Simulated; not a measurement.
We consider YOF (P4/nmm, No. 129, 6 atoms in the cell; start mp-10219), described by dielectric-dependent PBEsol hybrid (PAW).

Run with plane-wave cutoff 460 eV, 6×6×4 k mesh (along the axes of the cell as run), Fermi–Dirac smearing 0.01 eV, scalar-relativistic PAW data made under PBE.

Cell (relaxed with PBEsol):

```
CELL_PARAMETERS angstrom
      3.81102     0.00000     0.00000
      0.00000     3.81102     0.00000
      0.00000     0.00000     5.42145
ATOMIC_POSITIONS crystal
  Y  0.50000 0.00000 0.71131
  Y  0.00000 0.50000 0.28869
  O  0.00000 0.00000 0.50000
  O  0.50000 0.50000 0.50000
  F  0.50000 0.50000 0.00000
  F  0.00000 0.00000 0.00000
```

Task: What does this level give for the band gap and smallest direct gap on the k points sampled?

Result: 
- band gap = 7.68 eV
- smallest direct gap on the k points sampled = 7.95 eV

Note: cell and atoms aren't relaxed at this level (pressure -2.1 GPa).

Spin–orbit coupling is not included.

Static lattice: no zero-point or thermal effects.

Cost on a shared machine: roughly 5 core-minutes.

A start named mp-… is a Materials Project structure, which need not be a measured phase.
